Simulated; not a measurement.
Starting structure for a constructed model of the (000-1) surface of 4H silicon carbide, C-terminated, (√3x√3)R30° C adatom at H3 (bottom of the slab: 3 H on 3 bottom sites).

```
CELL_PARAMETERS angstrom
      4.64113     2.67956     0.00000
     -4.64113     2.67956     0.00000
      0.00000     0.00000    27.00000
ATOMIC_POSITIONS crystal
  Si 0.00000 0.33333 0.35854
  Si 0.33333 0.00000 0.35854
  Si 0.66667 0.66667 0.35854
  C  0.00000 0.00000 0.38202
  C  0.33333 0.66667 0.38202
  C  0.66667 0.33333 0.38202
  Si 0.00000 0.00000 0.45235
  Si 0.33333 0.66667 0.45235
  Si 0.66667 0.33333 0.45235
  C  0.00000 0.66667 0.47557
  C  0.33333 0.33333 0.47557
  C  0.66667 0.00000 0.47557
  Si 0.00000 0.66667 0.54612
  Si 0.33333 0.33333 0.54612
  Si 0.66667 0.00000 0.54612
  C  0.00000 0.00000 0.56960
  C  0.33333 0.66667 0.56960
  C  0.66667 0.33333 0.56960
  Si 0.00000 0.00000 0.63993
  Si 0.33333 0.66667 0.63993
  Si 0.66667 0.33333 0.63993
  C  0.00000 0.33333 0.66315
  C  0.33333 0.00000 0.66315
  C  0.66667 0.66667 0.66315
  H  0.00000 0.33333 0.30372
  H  0.33333 0.00000 0.30372
  H  0.66667 0.66667 0.30372
  C  0.00000 0.66667 0.69628
```

Calculation: PBE (plane waves to 420 eV, PAW).

Model: 28-atom slab, 10.6 Å thick at the start with caps and adatoms (thin: gaps and levels are the slab's own), 6x6x1 mesh, Fermi-Dirac 0.025 eV, dipole correction, 6 atoms held, the rest relaxed; start symmetry kept, larger cells not searched; spin-polarised, but the run ended without a moment, as a metal with an odd number of electrons (a magnetic state may lie lower); no spin-orbit, no U. Held atoms (counted from 1): 1, 2, 3, 4, 5, 6.

Q: Which atoms move most when this structure relaxes, how far, and what energy is gained?

A: the energy falls by 1.41 eV; 3 C–C bonds formed. In PBE it lies 0.17 eV a 1x1 cell over the lowest computed structure of the same composition ((√3x√3)R30° C adatom at T4). Moves over a fifth of the largest (Å, atoms counted from 1):

```json
[
 {"atom": "C28", "Δx": "0.00", "Δy": "0.00", "Δz": "-0.63"},
 {"atom": "C22", "Δx": "-0.25", "Δy": "0.14", "Δz": "0.00"},
 {"atom": "C23", "Δx": "0.00", "Δy": "-0.29", "Δz": "0.00"},
 {"atom": "C24", "Δx": "0.25", "Δy": "0.14", "Δz": "0.00"},
 {"atom": "Si19", "Δx": "-0.23", "Δy": "0.13", "Δz": "-0.01"},
 {"atom": "Si20", "Δx": "0.23", "Δy": "0.13", "Δz": "-0.01"},
 {"atom": "Si21", "Δx": "0.00", "Δy": "-0.26", "Δz": "-0.01"}
]
```

Path of the relaxation:

```tsv
step	E − E_final (eV)
1	1.411
2	0.709
4	0.386
5	0.371
7	0.133
8	0.092
10	0.000
11	0.000
```
